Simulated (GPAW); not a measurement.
A self-consistent single point of AlN (P6_3mc, 4 atoms in the cell) with GPAW

Computed with PBE, GPAW PAW datasets PBE (gpaw-data 1.0.1) (plane waves; GPAW).

The input file:

```python
from ase import Atoms
from ase.units import GPa
from gpaw import GPAW, PW

atoms = Atoms(['Al', 'Al', 'N', 'N'],
              cell=[[3.081000, 0.000000, 0.000000],
                    [-1.540500, 2.668224, 0.000000],
                    [0.000000, 0.000000, 5.031000]],
              scaled_positions=[[0.333333, 0.666667, 0.000000],
                                [0.666667, 0.333333, 0.500000],
                                [0.333333, 0.666667, 0.382000],
                                [0.666667, 0.333333, 0.882000]],
              pbc=True)

calc = GPAW(mode=PW(900),
            xc='PBE',
            kpts={'size': (10, 10, 5), 'gamma': True},
            occupations={'name': 'methfessel-paxton', 'width': 0.1, 'order': 1},
            nbands=-10,
            convergence={'density': 1e-05, 'energy': 1e-05},
            symmetry={'symmorphic': False, 'tolerance': 0.0005},
            maxiter=150,
            txt='-')

atoms.calc = calc

energy = atoms.get_potential_energy()
print('Energy (eV):', round(energy, 6))
forces = atoms.get_forces()
print('Forces (eV/Ang):')
print(forces.round(5))
stress = atoms.get_stress()
print('Stress (GPa, Voigt):', (stress / GPa).round(4))
```

Output, abridged:

```
Input parameters:
  convergence: {density: 1e-05,
                energy: 1e-05}
  kpts: {gamma: True,
         size: (10, 10, 5)}
  maxiter: 150
  mode: {ecut: 900.0000000000001,
         name: pw}
  nbands: -10
  occupations: {name: methfessel-paxton,
                order: 1,
                width: 0.1}
  symmetry: {symmorphic: False,
             tolerance: 0.0005}
  xc: PBE

species:
  Al:
    name: Aluminium
    Z: 13.0
    valence: 3
    core: 10
    charge: 0.0
    file: Al.PBE.gz

    # Using partial waves for Al as LCAO basis

  N:
    name: Nitrogen
    Z: 7.0
    valence: 5
    core: 2
    charge: 0.0
    file: N.PBE.gz

    # Using partial waves for N as LCAO basis

Reference energy: -16170.289538  # eV

Spin-paired calculation

Convergence criteria:
 Maximum [total energy] change in last 3 cyles: 1e-05 eV / valence electron
 Maximum integral of absolute [dens]ity change: 1e-05 electrons / valence electron
 Maximum integral of absolute [eigenst]ate change: 4e-08 eV^2 / valence electron
 Maximum number of scf [iter]ations: 150

Symmetries present (total): 12
Symmetries with fractional translations: 6
500 k-points: 10 x 10 x 5 Monkhorst-Pack grid + [1/20,1/20,0.000000]
42 k-points in the irreducible part of the Brillouin zone
       k-points in crystal coordinates                weights
   0:     0.00000000    0.00000000    0.00000000          1/500
   1:     0.00000000    0.00000000    0.20000000          2/500
   2:     0.00000000    0.00000000    0.40000000          2/500
   [... 7 lines left out ...]
          ...
  41:     0.50000000    0.50000000    0.40000000          6/500

Wave functions: Plane wave expansion
  Cutoff energy: 900.000 eV
  Number of coefficients (min, max): 2508, 2563
  Pulay-stress correction: 0.000000 eV/Ang^3 (de/decut=0.000000)

Occupation numbers: Methfessel-Paxton:
  width: 0.1000  # eV
  order: 1

Eigensolver

Densities:
  Coarse grid: 24*24*36 grid
  Fine grid: 48*48*72 grid
  Total Charge: 0.000000

Density mixing:
  Method: separate
  Backend: pulay
  Linear mixing parameter: 0.05
  old densities: 5
  Damping of long wavelength oscillations: 50

Hamiltonian:
  XC and Coulomb potentials evaluated on a 48*48*72 grid
  External potential:
    NoExternalPotential

XC parameters: PBE with 2 nearest neighbor stencil

Number of atoms: 4
Number of atomic orbitals: 16
Number of bands in calculation: 18
Number of valence electrons: 16
Bands to converge: occupied

Density initialized from atomic densities
  16 bands from LCAO basis set
  2 bands from random numbers

Atomic positions and initial magnetic moments

Positions:
   0 Al    -0.000002    1.778817    0.000000    ( 0.0000,  0.0000,  0.0000)
   1 Al     1.540502    0.889407    2.515500    ( 0.0000,  0.0000,  0.0000)
   2 N     -0.000002    1.778817    1.921842    ( 0.0000,  0.0000,  0.0000)
   3 N      1.540502    0.889407    4.437342    ( 0.0000,  0.0000,  0.0000)

Unit cell:
           periodic     x           y           z      points  spacing
  1. axis:    yes    3.081000    0.000000    0.000000    24     0.1112
  2. axis:    yes   -1.540500    2.668224    0.000000    24     0.1112
  3. axis:    yes    0.000000    0.000000    5.031000    36     0.1397

  Lengths:   3.081000   3.081000   5.031000
  Angles:   90.000000  90.000000 120.000003

Effective grid spacing dv^(1/3) = 0.1259

     iter     time        total  log10-change:
                         energy   eigst   dens
iter:   1 --:--:--   -33.768347
iter:   2 --:--:--   -32.703570   -1.79  -0.56
iter:   3 --:--:--   -29.718400   -0.95  -0.61
iter:   4 --:--:--   -29.743807   -1.47  -1.00
iter:   5 --:--:--   -29.689599   -1.97  -1.20
iter:   6 --:--:--   -29.692853   -3.64  -2.03
iter:   7 --:--:--   -29.692374   -3.87  -2.22
iter:   8 --:--:--   -29.691723   -4.02  -2.33
iter:   9 --:--:--   -29.691521   -4.95  -2.85
iter:  10 --:--:--   -29.691519   -5.80  -3.44
iter:  11 --:--:--   -29.691516c  -6.56  -3.32
iter:  12 --:--:--   -29.691516c  -8.16c -4.13
iter:  13 --:--:--   -29.691517c  -7.90c -4.23
iter:  14 --:--:--   -29.691516c  -8.52c -4.40
iter:  15 --:--:--   -29.691516c  -9.17c -4.62
iter:  16 --:--:--   -29.691516c -10.09c -4.69
iter:  17 --:--:--   -29.691516c -10.15c -4.76
iter:  18 --:--:--   -29.691516c  -9.12c -4.82
iter:  19 --:--:--   -29.691516c  -9.21c -4.95
iter:  20 --:--:--   -29.691516c -11.13c -5.91c

Converged after 20 iterations.

Dipole moment: (-0.000000, 0.000000, 1.588200) |e|*Ang

Energy contributions relative to reference atoms: (reference = -16170.289538)

Kinetic:        +37.441531
Potential:      -32.300166
External:        +0.000000
XC:             -35.034386
Entropy (-ST):   +0.000185
Local:           +0.201381
SIC:             +0.000000
--------------------------
Free energy:    -29.691455
Extrapolated:   -29.691516

Showing only first 2 kpts
 Kpt  Band  Eigenvalues  Occupancy
  0     6      6.06351    2.03515
  0     7      6.19720    1.60192
  0     8     10.53810    0.00000
  0     9     13.20521    0.00000

  1     6      6.00311    2.00485
  1     7      6.00315    2.00486
  1     8     11.23022    0.00000
  1     9     13.27710    0.00000

Fermi level: 6.23576

Gap: 4.341 eV
Transition (v -> c):
  (s=0, k=0, n=7, [0.00, 0.00, 0.00]) -> (s=0, k=0, n=8, [0.00, 0.00, 0.00])
No difference between direct/indirect transitions
Energy (eV): -29.691516

Forces in eV/Ang:
  0 Al    0.00000    0.00000    0.24604
  1 Al    0.00000   -0.00000    0.24604
  2 N     0.00000   -0.00000   -0.24588
  3 N     0.00000    0.00000   -0.24588

Stress tensor:
    -0.065942     0.000000     0.000000
     0.000000    -0.065942     0.000000
     0.000000     0.000000    -0.012635
Stress (GPa, Voigt): [-10.5651 -10.5651  -2.0244   0.       0.       0.    ]
```

The run converged in 20 iterations. GPAW prints stress with tension positive.

At such cutoffs GPAW's stress carries a finite-basis (Pulay) error, which enters relaxed cells too; its log prints stress with tension positive.

The starting cell comes from a database of published, mostly measured structures (it also holds non-ambient and calculated ones), without a prior relaxation at this level. The run gives no clean gap (levels at the Fermi energy touch, overlap or are partly filled at this smearing), which alone does not show that the compound is a metal. The log's line on a gap gives a spacing of levels on this mesh, which the program prints for metals too.

Cost on one core of a shared machine: roughly 30 s.
